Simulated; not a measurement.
**What Ti interstitial (started 2.00 Å from the nearest host atom) does to PbTiO3**

Consider a 10-atom supercell of PbTiO₃ (space group P4mm, No. 99; a = 3.859 Å, c = 4.269 Å) at its relaxed geometry.

Modification: a neutral Ti interstitial (started 2.00 Å from the nearest host atom), atoms relaxed at fixed cell, starting from a slightly rattled geometry.

Calculations: PBEsol, no spin-orbit coupling, earlier PAW set. k-mesh 6×6×6 (Γ-centred); smearing 0.01 eV (Fermi–Dirac).

```tsv
quantity	base	changed	shift
pressure	0.0 GPa	20.8 GPa	+20.8 GPa
largest displacement of a host atom from its site in the perfect cell	–	0.90 Å	–
final site of the added atom	–	4 O at 1.93 Å (square planar)	–
```

The magnetic state is the one reached from the starting moments; the real material's order can differ, and small cells can't hold many antiferromagnetic ones. The cell is small, so the values are those of an ordered compound at a high defect concentration; dilute-limit values will differ. A case with no gap was solved on a k-mesh chosen for an insulator, which is coarse for it. Seeded moments were not kept for Ti interstitial (started 2.00 Å from the nearest host atom). No Hubbard U is applied, and correlation can decide whether such a compound is a metal. Spin-polarised in the final run: Ti interstitial (started 2.00 Å from the nearest host atom); the other runs are not. The defect cell is spin-polarised and ends with 0.0 μB.
